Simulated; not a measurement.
The parent structure is Na₂S in the anti-fluorite structure (space group Fm-3m, No. 225; a = 6.568 Å). Axes: x, y, z lie along the cube axes.

Method: PBE, PAW, 420 eV (no SOC).

For the base:

| Property | Value |
|---|---|
| Valence-band top at Γ | 0.00, 0.00, 0.00 eV |

Modification: biaxial strain +2.00 %, plane normal [001], relaxed out of plane (Cartesian); in-plane vectors clamped, the third vector and the atoms free.

Estimate the effect on the hole mass.

The hole mass is 0.43 mₑ out of plane, 2.7 mₑ in plane (at Γ).

Predict the new valence-band top at Γ.

The valence-band top at Γ (three highest levels, from the VBM) goes from 0.00, 0.00, 0.00 eV to 0.00, -0.05, -0.05 eV.

The levels and masses belong to the bands next to the band gap. Effective masses come from finite differences of ±0.01 Å⁻¹. Stability against distortions was not tested.
